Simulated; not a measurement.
A self-consistent single point of LaAlO₃ (R-3c, 10 atoms in the cell) with the unnamed code.

Method of the run: HSE06, PAW files made with PBE (plane waves; the unnamed code).

```
LaAlO3
1.0
    2.64707     1.52829     4.30828
   -2.64707     1.52829     4.30828
    0.00000    -3.05658     4.30828
La Al O
2 2 6
Direct
  0.25000   0.25000   0.25000
  0.75000   0.75000   0.75000
  0.00000   0.00000   0.00000
  0.50000   0.50000   0.50000
  0.78173   0.25000   0.71827
  0.21827   0.75000   0.28173
  0.71827   0.78173   0.25000
  0.28173   0.21827   0.75000
  0.25000   0.71827   0.78173
  0.75000   0.28173   0.21827
```

Reference input (self-consistent single point, DFT, HSE06, plane waves, PAW files made with PBE): basis.ecutwfc = 420 eV; kpoints.mp_grid.grid = 4 4 4; hamiltonian.xc = hse06; hamiltonian.pseudopotentials = {kind: paw} (the program's default PAW files); scf.occupations.method = fermi_dirac; scf.occupations.width = 0.05 eV. This run's input differs from it in these lines:

Unnamed-code input:
```diff
@@ -18,3 +18,3 @@
 basis:
-  ecutwfc: 420.0
+  ecutwfc: 295.0
 kpoints:
```

Log, with long lists cut:

```
   [... inner SCF lines left out ...]
SCF 1 stopped early in 5 iterations: F = -16995.539109 eV  dr2 = 4.19e-4
Functional: x = pbe(κ = 0.804, μ = 0.2195149727645171) + 0.25 (exact − pbe) at short range (hse, ω = 0.20786987370883472 Å⁻¹), c = pbe(β = 0.06672455060314922); HSE06 as pw.x's `hse` composes it (authors' and Libxc's form: `xc: wpbeh`)
Exchange kernel: α = 0.2500, screened, ω = 0.2079 Å⁻¹, Wigner–Seitz truncation, v(0) = 1045.3771 eV·Å³, q-mesh 4×4×4, nearest image of the exchange supercell L = 21.13 Å, pair-density grid 20×20×20, without the augmentation charges, whose exchange [...]
   [... lines left out ...]
hybrid outer 2: dexx = +3.496e-6 eV, tail = 5.91e-8 eV, Δε = 3.61e-3 eV (about 9.17e-5 eV left of the loop's levels), ΔF = 7.17e-3 eV/Å (tail 1.59e-3)
Exchange kernel: α = 0.2500, screened, ω = 0.2079 Å⁻¹, Wigner–Seitz truncation, v(0) = 1045.3771 eV·Å³, q-mesh 4×4×4, nearest image of the exchange supercell L = 21.13 Å, pair-density grid 20×20×20, without the augmentation charges, whose exchange [...]
SCF 4 converged in 2 iterations: F = -17005.463470 eV  dr2 = 4.62e-10
hybrid outer 3: dexx = +1.299e-9 eV, tail = 1.03e-9 eV, Δε = 5.38e-5 eV (about 1.08e-5 eV left of the loop's levels), ΔF = 4.59e-5 eV/Å (tail 6.70e-5)
hybrid SCF converged: 3 outer / 13 inner (+5 warm-up), last move |dexx| = 1.30e-9 eV, tail = 1.03e-9 eV
Stability not checked (fock_operator)
Free energy (F): -17005.463470 eV
Frozen-core exchange: fock
Internal energy: -17005.463470 eV  (E = F + TS)
E sigma→0 (E₀):  -17005.463470 eV
Fermi energy:    13.585909 eV
--- Forces (eV/Å), atoms counted from 1 ---
  atom   1  La    -0.00000000    -0.00000000    -0.00000000
  atom   2  La     0.00000000     0.00000000     0.00000000
  atom   3  Al     0.00000000     0.00000000     0.00000000
  atom   4  Al    -0.00000000     0.00000000    -0.00000000
   [... lines left out ...]
  atom  10  O      0.04041416    -0.06999937    -0.00000000
--- Stress (GPa, compression-positive) ---
        6.849548       0.000000       0.000000
        0.000000       6.849548       0.000000
        0.000000       0.000000       5.906636
  P = ⅓ Tr σ = 6.5352 GPa (65.352 kbar)
  The stress holds the Pulay correction. Without it, at fixed plane waves, as pw.x and ABINIT print it: P = -13.0620 GPa
```

The run converged, with 18 iterations in all over 4 SCF loops. Against the reference run the free energy goes up by 207 meV/atom, the pressure goes from 7.73 to 6.54 GPa, the largest force goes from 0.031 to 0.081 eV/Å and the gap on the mesh goes from 5.472 to 5.461 eV.

The starting cell comes from a database of computed structures (which also holds hypothetical and non-ambient phases and stackings), without a prior relaxation at this level. Its lattice was rescaled by a random factor within 2.5 % of one. The unnamed code's pressure includes its estimate of the finite-basis (Pulay) stress. Without the estimate this run gives -13.06 GPa. The cutoff lies below the one recommended for these files.

Cost on one core of a shared machine: roughly 40 s.
